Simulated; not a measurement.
Start of a relaxation of (AlSb)7/(HgS)7 zinc blende (110) superlattice on HgS (HgS held in this type, which need not be the stable form):

```
CELL_PARAMETERS angstrom
      4.23747     0.00000     0.00000
      0.00000     5.98996     0.00000
      0.00000     0.00000    30.58524
ATOMIC_POSITIONS crystal
  Al 0.00000 0.00000 0.00000
  Sb 0.50000 0.25000 0.00000
  Al 0.50000 0.50000 0.07358
  Sb 0.00000 0.75000 0.07358
  Al 0.00000 0.00000 0.14717
  Sb 0.50000 0.25000 0.14717
  Al 0.50000 0.50000 0.22075
  Sb 0.00000 0.75000 0.22075
  Al 0.00000 0.00000 0.29434
  Sb 0.50000 0.25000 0.29434
  Al 0.50000 0.50000 0.36792
  Sb 0.00000 0.75000 0.36792
  Al 0.00000 0.00000 0.44150
  Sb 0.50000 0.25000 0.44150
  Hg 0.50000 0.50000 0.51293
  S  0.00000 0.75000 0.51293
  Hg 0.00000 0.00000 0.58221
  S  0.50000 0.25000 0.58221
  Hg 0.50000 0.50000 0.65148
  S  0.00000 0.75000 0.65148
  Hg 0.00000 0.00000 0.72075
  S  0.50000 0.25000 0.72075
  Hg 0.50000 0.50000 0.79003
  S  0.00000 0.75000 0.79003
  Hg 0.00000 0.00000 0.85930
  S  0.50000 0.25000 0.85930
  Hg 0.50000 0.50000 0.92857
  S  0.00000 0.75000 0.92857
```

Method: PBE (plane waves to 420 eV, PAW). No spin–orbit coupling. Its k-point mesh 7×5×1, Fermi–Dirac width 0.01 eV.

Held fixed: cell quantities a, b, angles; free forces relaxed under 0.02 eV/Å.

Question: What does it relax into, and how much energy is released?

Answer: The energy falls by 0.966 eV, and the end has space group Pmm2, which the start had and the run cannot lower.

```
CELL_PARAMETERS angstrom
      4.23747     0.00000     0.00000
      0.00000     5.98996     0.00000
      0.00000     0.00000    30.55827
ATOMIC_POSITIONS crystal
  Al 0.00000 0.95692 0.99424
  Sb 0.50000 0.21315 0.00247
  Al 0.50000 0.45852 0.07468
  Sb 0.00000 0.72107 0.07043
  Al 0.00000 0.95564 0.14558
  Sb 0.50000 0.21775 0.14764
  Al 0.50000 0.45823 0.22075
  Sb 0.00000 0.72063 0.22075
  Al 0.00000 0.95564 0.29592
  Sb 0.50000 0.21775 0.29386
  Al 0.50000 0.45852 0.36683
  Sb 0.00000 0.72107 0.37108
  Al 0.00000 0.95692 0.44726
  Sb 0.50000 0.21315 0.43904
  Hg 0.50000 0.50900 0.50658
  S  0.00000 0.77950 0.51305
  Hg 0.00000 0.05276 0.58357
  S  0.50000 0.29481 0.58221
  Hg 0.50000 0.54263 0.65167
  S  0.00000 0.79207 0.65110
  Hg 0.00000 0.04153 0.72075
  S  0.50000 0.29197 0.72075
  Hg 0.50000 0.54263 0.78984
  S  0.00000 0.79207 0.79041
  Hg 0.00000 0.05276 0.85793
  S  0.50000 0.29481 0.85929
  Hg 0.50000 0.50900 0.93492
  S  0.00000 0.77950 0.92845
```
